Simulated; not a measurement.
Start from Li in the bcc (W type) structure (space group Im-3m, No. 229).

```yaml
crystal:
  lattice:
    - [-1.73873, 1.73873, 1.73873]
    - [1.73873, -1.73873, 1.73873]
    - [1.73873, 1.73873, -1.73873]
  atoms:
    - { symbol: Li, position: [0.00000, 0.00000, 0.00000] }
```

The other end (x = 1) is Rb in the bcc (W type) structure (space group Im-3m, No. 229): 94.66 Å³/atom, gap zero.

Computed with plane-wave PAW DFT at the r2SCAN level (unnamed code 500 eV), no SOC.

For the base:

* **Shortest interatomic distance**: 3.012 Å

Modification: a fraction x = 0.333 of the Li sites is given to Rb, ordered in a cell of 3 atoms (starting symmetry P-3m1) and fully relaxed.

Tabulated Pauling electronegativity and covalent radius: Li 0.98, 1.28 Å; Rb 0.82, 2.20 Å.

Starting cell:

```xyz
3
Lattice="-2.2501 2.2501 2.2501 -4.5003 -4.5003 0.0000 4.5003 0.0000 4.5003" Properties=species:S:1:pos:R:3 pbc="T T T"
Rb     0.0000     0.0000     0.0000
Li     0.0000     0.0000     4.5003
Li    -2.2501    -2.2501     2.2501
```

**Question.** Predict the new mixing energy.

**Answer.** The mixing energy amounts to +0.21 eV/atom (to 0.01 eV only: unlike meshes or grids).

**Question.** What does the calculation give for the deviation of the volume from the linear after the change?

**Answer.** The deviation of the volume from the linear (Vegard-type) interpolation amounts to -9.8 %.

**Question.** What does the calculation give for the shortest interatomic distance after the change?

**Answer.** The shortest interatomic distance grows by 0.675 Å (3.012 Å → 3.687 Å).

Each cell is one ordered arrangement of few atoms, which overstates ordering effects compared with a random alloy. Whether these cells are dynamically stable was not tested.
